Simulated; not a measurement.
## N on the Si site in silicon

Level of theory: PBE, PAW (plane waves to 420 eV). Cell: 216 sites, 3×3×3 repeats of a cell of 8 atoms; final energies on a 2×2×2 shifted mesh. Site at the start: the Si site. Finite-size correction: monopole term and site-potential alignment. Dielectric constants: PBE linear response of the host. Host gap at this level: 0.61 eV. Finite-size and sampling errors can reach tenths of an eV here. PBE underestimates the host's gap, which shifts levels and can delocalise carriers. Spin–orbit coupling is left out. Each state is the lowest found from its start.

Formation energies E_f are given with the Fermi level at the valence-band maximum. Chemical conditions: impurity bounded by its compound with the host (Δμ(Si) = 0.00 eV, Δμ(N) = -1.86 eV, bounded by beta Si3N4; only phases computed here count, gases as isolated molecules at 0 K). Reference phases: N: N2 molecule in a box, Si: silicon.

Charges with a result: +1, 0, −1. Others weren't obtained, and one of them could lie lower, also by skipping a charge.

| charge | moment (μB) | point group | largest move off a lattice site (Å) | image correction with alignment (eV) | E_f, impurity bounded by its compound with the host (eV) |
|---|---|---|---|---|---|
| +1 | not spin-polarised | Td | 0.33 | 0.06 | 3.20 |
| 0 | 1.0 | Td | 0.33 | 0.00 | 3.49 |
| −1† | not spin-polarised | – | 0.33 | 0.11 | – |

† Not settled in this cell, so no level is given: charge −1: level within 0.1 eV of a band edge or past it.

Point groups are those of the whole cell at tolerances of 0.03 and 0.1 Å ("near" where only the looser one holds); none is given for unsettled states. The neutral nitrogen stayed on the site here, whereas spin resonance finds it displaced off the site along a bond axis. A lower off-centre state may thus have been missed, and it would move the (+1/0) level down.

Transition levels above the valence-band maximum: ε(+1/0) = 0.29 eV. On the lower envelope of the bound states, inside the gap: (+1/0) at 0.29 eV.

All states together cost around 5 core-hours (rough).
